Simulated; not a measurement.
Consider Mg₂Sn (space group Fm-3m, No. 225; relaxed with 0.1 eV smearing).

```
Mg2Sn
1.0
    0.00000     3.40879     3.40879
    3.40879     0.00000     3.40879
    3.40879     3.40879     0.00000
Mg Sn
2 1
Direct
  0.25000   0.25000   0.25000
  0.75000   0.75000   0.75000
  0.00000   0.00000   0.00000
```

Cartesian axes are those of the cell as printed.

Level of theory: PBE (plane waves to 420 eV, PAW, no spin-orbit coupling).

Now apply this change: biaxial strain +2.00 %, plane normal [001], relaxed out of plane (Cartesian); in-plane vectors clamped, the third vector and the atoms free.

Q: Predict the new energy relative to the base.

A: The energy rises by 4.8 meV/atom.

Q: What does the calculation give for the in-plane stress after the change?

A: The mean in-plane stress (compression positive) comes out as -1.4 GPa.

Q: What happens to the out-of-plane strain?

A: The out-of-plane strain comes out as -1.49 %.

Whether these cells are dynamically stable was not tested.

The program is an electronic-structure code.
